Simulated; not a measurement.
Input:

```
CELL_PARAMETERS angstrom
      3.34484     0.00000     0.00000
      1.67242     2.89671     0.00000
      1.67242    -0.96557     2.81995
ATOMIC_POSITIONS crystal
  Ca 0.00000 0.00000 0.00000
  O  0.00000 0.50000 0.50000
```

No spin polarisation.

Level of theory: PBE (PAW, spin-orbit coupling left out). k-mesh 12×12×12 (Γ-centred); smearing 0.05 eV (Fermi–Dirac).

Task: Estimate the gap character.

Result: Indirect, Γ → F.

Task: Estimate the mean in-plane stress (compression positive).

Result: +5.2 GPa.

Task: Estimate the smallest direct gap.

Result: 3.96 eV.

The cells carry an imposed strain or load. Whether these cells are dynamically stable was not tested. The cell was made from CaO in the rock salt structure (space group Fm-3m, No. 225) by this change: biaxial strain −2.08 %, plane normal [111], relaxed out of plane.
